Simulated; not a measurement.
A structure of silicon (1 1 1) on Si0.75Ge0.25, ordered (1 1 1) (film strained to the substrate, started from cuts of the bulks and a machine-learned relaxation) off equilibrium:

```
CELL_PARAMETERS angstrom
      3.91212     0.00000    -0.10083
     -3.91212     6.77616     0.09072
     -3.13559     2.20445    28.51385
ATOMIC_POSITIONS crystal
  Ge 0.48839 0.97126 0.01146
  Ge 0.89527 0.25917 0.12337
  Ge 0.31096 0.54780 0.23517
  Ge 0.72482 0.84434 0.34765
  Ge 0.12589 0.14521 0.45937
  Si 0.48837 0.47197 0.01080
  Si 0.53864 0.92918 0.09630
  Si 0.54664 0.44050 0.09394
  Si 0.89559 0.75818 0.12317
  Si 0.95573 0.21824 0.20819
  Si 0.96205 0.72885 0.20653
  Si 0.31306 0.04786 0.23541
  Si 0.36829 0.51538 0.32001
  Si 0.37590 0.02415 0.31881
  Si 0.72429 0.34476 0.34722
  Si 0.76893 0.81403 0.43259
  Si 0.78012 0.32569 0.43053
  Si 0.12488 0.64424 0.45987
  Si 0.17390 0.12144 0.54405
  Si 0.17393 0.62097 0.54337
  Si 0.52552 0.44686 0.57071
  Si 0.52395 0.94613 0.57077
  Si 0.57886 0.42160 0.65372
  Si 0.57824 0.92136 0.65375
  Si 0.26327 0.07967 0.68080
  Si 0.26326 0.57961 0.68078
  Si 0.31973 0.05414 0.76367
  Si 0.31969 0.55394 0.76363
  Si 0.00425 0.71199 0.79036
  Si 0.00444 0.21209 0.79063
  Si 0.06028 0.68445 0.87321
  Si 0.06065 0.18432 0.87359
  Si 0.74616 0.34294 0.90027
  Si 0.74435 0.84147 0.89998
  Si 0.80724 0.31846 0.98304
  Si 0.79735 0.80944 0.98286
```

Method: PBE (plane waves to 420 eV, PAW). Spin–orbit coupling is left out; the runs are not spin-polarised. Its k-point mesh 7×4×1, Fermi–Dirac width 0.05 eV.

Task: What forces act on the atoms (eV/Å, in the order given), and what is the pressure?

Result: 
| atom | Fx | Fy | Fz |
|---|---|---|---|
| Ge1 | -0.005 | -0.098 | -0.157 |
| Ge2 | 0.033 | -0.034 | -0.048 |
| Ge3 | -0.035 | 0.019 | -0.005 |
| Ge4 | -0.045 | -0.020 | -0.019 |
| Ge5 | 0.039 | 0.023 | -0.079 |
| Si6 | 0.027 | -0.042 | -0.159 |
| Si7 | 0.018 | 0.143 | 0.041 |
| Si8 | 0.007 | -0.085 | 0.295 |
| Si9 | 0.005 | -0.024 | 0.078 |
| Si10 | -0.043 | 0.173 | -0.056 |
| Si11 | 0.008 | -0.055 | 0.029 |
| Si12 | -0.019 | -0.034 | -0.005 |
| Si13 | -0.038 | 0.095 | -0.018 |
| Si14 | -0.016 | -0.002 | 0.059 |
| Si15 | -0.023 | -0.002 | -0.007 |
| Si16 | -0.019 | 0.144 | -0.015 |
| Si17 | -0.062 | -0.099 | 0.061 |
| Si18 | 0.008 | -0.045 | -0.004 |
| Si19 | 0.007 | 0.032 | 0.023 |
| Si20 | -0.009 | -0.003 | -0.079 |
| Si21 | 0.030 | -0.040 | -0.180 |
| Si22 | 0.024 | -0.016 | -0.220 |
| Si23 | 0.009 | 0.010 | 0.174 |
| Si24 | 0.024 | -0.014 | 0.192 |
| Si25 | 0.001 | 0.002 | -0.037 |
| Si26 | 0.013 | -0.013 | -0.012 |
| Si27 | 0.007 | -0.009 | 0.041 |
| Si28 | 0.004 | -0.013 | 0.020 |
| Si29 | 0.006 | -0.007 | -0.037 |
| Si30 | 0.008 | -0.007 | -0.043 |
| Si31 | 0.015 | -0.008 | 0.000 |
| Si32 | 0.012 | -0.014 | 0.043 |
| Si33 | 0.001 | -0.027 | -0.032 |
| Si34 | -0.001 | 0.009 | 0.054 |
| Si35 | -0.010 | -0.010 | 0.131 |
| Si36 | 0.018 | 0.070 | -0.027 |

Pressure: -0.41 GPa.
